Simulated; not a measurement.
Ru, response to strain

Consider Ru in the hcp (Mg type) structure (space group P6_3/mmc, No. 194; a = 2.691 Å, c = 4.249 Å; relaxed with 0.1 eV smearing). Axes: x lies along a and z along c of the hexagonal cell.

Strains are applied to the cell and any free atomic positions relax; under biaxial strain the out-of-plane vector relaxes too.

Computed with PBEsol, no SOC.

Notes on the quantities. pressure: mean of the normal stresses, compression positive.

```csv
case,pressure,shortest interatomic distance
base,0.0 GPa,2.632 Å
"biaxial strain −3.00 %, plane normal [001], relaxed out of plane",17.5 GPa,…
"biaxial strain −2.50 %, plane normal [001], relaxed out of plane",14.2 GPa,2.624 Å
"biaxial strain −1.00 %, plane normal [001], relaxed out of plane",5.2 GPa,2.632 Å
"biaxial strain −0.50 %, plane normal [001], relaxed out of plane",2.5 GPa,2.632 Å
"biaxial strain +0.50 %, plane normal [001], relaxed out of plane",-2.3 GPa,2.632 Å
"biaxial strain +1.00 %, plane normal [001], relaxed out of plane",…,2.632 Å
"biaxial strain +1.50 %, plane normal [001], relaxed out of plane",-6.6 GPa,2.632 Å
"biaxial strain +2.00 %, plane normal [001], relaxed out of plane",-8.6 GPa,2.632 Å
"biaxial strain +3.00 %, plane normal [001], relaxed out of plane",-12.0 GPa,2.632 Å
```

Task: Complete the table.

Result: 
- biaxial strain −3.00 %, plane normal [001], relaxed out of plane, shortest interatomic distance: 2.611 Å
- biaxial strain +1.00 %, plane normal [001], relaxed out of plane, pressure: -4.6 GPa

No phonon test of stability was made. The final runs are not spin-polarised.
